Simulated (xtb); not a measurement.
xtb 6.7.1, GFN2-xTB: Y(Cp)3 ([Y+3].c1cc[cH-]c1.c1cc[cH-]c1.c1cc[cH-]c1), 31 atoms. The geometry is a generated start, not checked to be a minimum at this level.

```yaml
method: GFN2-xTB
"--acc": 1 (default)
"--etemp (K)": 300 (default)
detailed input (--input): "none: ANC optimiser, Lindh (1995) Hessian, microcycle=20, maxdispl=1.0, hlow=0.01 (default)"
basis_functions: 85
valence_electrons: 78
```

Charge 0 and multiplicity 1 are set for this test and not shown to be the ground state.

The structure is relaxed from this start with --opt LEVEL for the levels crude, sloppy, loose, lax, normal, tight, vtight, extreme, once each. Up to the end of the extreme run atoms move by at most 0.38 Å along an axis.

Task: Which level is enough to come within 5 meV of the tightest end point?

Result: normal: 17 cycles against 35, ending 1.5 meV above.

```
level    cycles  energy above the extreme run (meV)  gradient norm (eV/Å)
-------  ------  ----------------------------------  --------------------
crude         1                                  11                 0.083
sloppy        1                                  11                 0.083
loose         1                                  11                 0.083
lax           1                                  11                 0.083
normal       17                                 1.5                 0.033
tight        30                               0.016                 0.012
vtight       35                          under 0.01                0.0017
extreme      35                                   —                0.0017
```
